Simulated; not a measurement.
An input (PBE, no spin-orbit coupling):

Input:
```yaml
crystal:
  lattice:
    - [0, 2.5244695744, 2.5244695744]
    - [2.5244695744, 0, 2.5244695744]
    - [2.5244695744, 2.5244695744, 0]
  atoms:
    - { symbol: N, position: [0.75, 0.75, 0.75] }
    - { symbol: In, position: [0, 0, 0] }
basis: { ecutwfc: 420, ecutrho_ratio: 4, xc_grid: 2, fft_grid_basis: typed }
kpoints: { mp_grid: { grid: [11, 11, 11] } }
hamiltonian:
  xc: pbe
  dispersion: none
  pseudopotentials: { kind: paw }
scf: { occupations: { method: fermi_dirac, width: 0.05 }, convergence: { dr2_threshold: 0.0000000002 } }
output: { forces: true, stress: true }
checkpoint: { write: state.ck, write_every: 1000 }
```

**Question.** Which symmetry and how many k-points will the program report, and about how many plane waves at Γ?

**Answer.** Space group F-43m (ITA 216) with 24 operations, k-points 56 of 1331, and 609 plane waves at Γ.

No phonon test of stability was made. All final runs are without spin polarisation. The cell was made from InAs by this change: As → N. This is not the structure that InN has at room temperature and ambient pressure.
